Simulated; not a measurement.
Start from CuI in the zinc blende structure (space group F-43m, No. 216; a = 6.0230 Å).

All numbers come from DFT with r2SCAN, PAW potentials and a 500 eV plane-wave cutoff, spin-orbit coupling left out.

Before the change:

| Property | Value |
|---|---|
| Electron mass | 0.18 mₑ (at Γ) |
| Band gap | 1.67 eV |
| Shortest interatomic distance | 2.608 Å |

The change: full substitution I → Cl; the structure is relaxed again.

**Question.** What does the calculation give for the electron mass after the change?

**Answer.** The electron mass changes from 0.18 mₑ (at Γ) to 0.27 mₑ (at Γ).

**Question.** Estimate the effect on the band gap.

**Answer.** The band gap falls by 0.70 eV to 0.97 eV.

**Question.** Estimate the effect on the shortest interatomic distance.

**Answer.** The shortest interatomic distance shrinks by 0.288 Å, from 2.608 Å to 2.320 Å.

Spin-orbit coupling, missing from the scalar runs, can matter with I. Masses are band curvatures over ±0.01 Å⁻¹ around the edge. Whether these cells are dynamically stable was not tested. No Hubbard U is applied. The final runs are not spin-polarised.
